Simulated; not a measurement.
Starting structure for the (113) surface of germanium, 1 pair of surface atoms bonded, B on one of 4 atoms under the surface, Cl on every dangling bond (bottom of the slab: built like the top, H on every dangling bond, free).

```yaml
crystal:
  lattice:
    - [8.14587, 0.00000, 0.00000]
    - [2.03647, 6.75420, 0.00000]
    - [0.00000, 0.00000, 30.50000]
  atoms:
    - { symbol: Ge, position: [0.09679, 0.00000, 0.31222] }
    - { symbol: Ge, position: [0.40321, 0.00000, 0.31222] }
    - { symbol: Ge, position: [0.40909, 0.36364, 0.32646] }
    - { symbol: Ge, position: [0.90909, 0.36364, 0.32646] }
    - { symbol: Ge, position: [0.13636, 0.45455, 0.36916] }
    - { symbol: Ge, position: [0.63636, 0.45455, 0.36916] }
    - { symbol: Ge, position: [0.54545, 0.81818, 0.38340] }
    - { symbol: Ge, position: [0.04545, 0.81818, 0.38340] }
    - { symbol: Ge, position: [0.27273, 0.90909, 0.42610] }
    - { symbol: Ge, position: [0.77273, 0.90909, 0.42610] }
    - { symbol: Ge, position: [0.68182, 0.27273, 0.44034] }
    - { symbol: Ge, position: [0.18182, 0.27273, 0.44034] }
    - { symbol: Ge, position: [0.40909, 0.36364, 0.48304] }
    - { symbol: Ge, position: [0.90909, 0.36364, 0.48304] }
    - { symbol: Ge, position: [0.81818, 0.72727, 0.49728] }
    - { symbol: Ge, position: [0.31818, 0.72727, 0.49728] }
    - { symbol: Ge, position: [0.54545, 0.81818, 0.53998] }
    - { symbol: Ge, position: [0.04545, 0.81818, 0.53998] }
    - { symbol: Ge, position: [0.95455, 0.18182, 0.55422] }
    - { symbol: Ge, position: [0.45455, 0.18182, 0.55422] }
    - { symbol: B, position: [0.68182, 0.27273, 0.59693] }
    - { symbol: Ge, position: [0.18182, 0.27273, 0.59693] }
    - { symbol: Ge, position: [0.09091, 0.63636, 0.61116] }
    - { symbol: Ge, position: [0.59091, 0.63636, 0.61116] }
    - { symbol: Ge, position: [0.81818, 0.72727, 0.65387] }
    - { symbol: Ge, position: [0.31818, 0.72727, 0.65387] }
    - { symbol: Ge, position: [0.13048, 0.09091, 0.66810] }
    - { symbol: Ge, position: [0.82407, 0.09091, 0.66810] }
    - { symbol: H, position: [0.05757, 0.93942, 0.26469] }
    - { symbol: H, position: [0.47272, 0.93942, 0.26469] }
    - { symbol: H, position: [0.38048, 0.47809, 0.28165] }
    - { symbol: H, position: [0.88048, 0.47809, 0.28165] }
    - { symbol: Cl, position: [0.85864, 0.56544, 0.71722] }
    - { symbol: Cl, position: [0.35864, 0.56544, 0.71722] }
    - { symbol: Cl, position: [0.18595, 0.17656, 0.73531] }
    - { symbol: Cl, position: [0.72577, 0.17656, 0.73531] }
```

These are PBE (plane waves to 420 eV, PAW) values and carry that method's errors.

Set-up: 36 atoms, 14.4 Å thick at the start with caps and adatoms; mesh 4x4x1; 0.025 eV smearing; dipole correction on; 4 atoms held, the rest relaxed; no symmetry held; spin-polarised, no spin-orbit, no U. Held atoms (counted from 1): 13, 14, 15, 16.

Q: Which atoms move most when this structure relaxes, how far, and what energy is gained?

A: the energy falls by 2.28 eV; 1 B–Ge bonds formed; like top atoms buckled by 0.3 Å. The run ends with a moment of 0.0 μB a cell, a value that depends on the mesh. It is one candidate, not shown to be the stable structure of the face. Moves over a fifth of the largest (Å, atoms counted from 1):

```
atom     Δx     Δy     Δz
----  -----  -----  -----
Cl36  -0.33   0.15  -0.75
Ge28  -0.23   0.05  -0.63
Cl33  -0.03   0.53  -0.07
Cl35  -0.11  -0.06  -0.43
Ge27  -0.11  -0.12  -0.35
Ge24  -0.03  -0.34  -0.13
Cl34  -0.16   0.30  -0.06
H29   -0.14  -0.11   0.28
Ge20   0.25   0.03   0.09
H30    0.06  -0.11   0.23
Ge25  -0.08   0.06  -0.22
Ge19  -0.21   0.09  -0.01
Ge23  -0.09  -0.16  -0.13
Ge22  -0.01  -0.11  -0.15
Ge26  -0.07  -0.06  -0.17
Ge1   -0.03   0.10   0.15
B21    0.06  -0.01  -0.16
```

Path of the relaxation:

```json
[
 {"step": "1", "E − E_final (eV)": "2.284", "largest force component (eV/Å)": "1.657"},
 {"step": "2", "E − E_final (eV)": "0.822", "largest force component (eV/Å)": "0.865"},
 {"step": "3", "E − E_final (eV)": "0.311", "largest force component (eV/Å)": "0.376"},
 {"step": "4", "E − E_final (eV)": "0.107", "largest force component (eV/Å)": "0.251"},
 {"step": "6", "E − E_final (eV)": "0.008", "largest force component (eV/Å)": "0.072"},
 {"step": "7", "E − E_final (eV)": "0.004", "largest force component (eV/Å)": "0.066"},
 {"step": "8", "E − E_final (eV)": "0.000", "largest force component (eV/Å)": "0.029"},
 {"step": "9", "E − E_final (eV)": "0.000", "largest force component (eV/Å)": "0.012"}
]
```
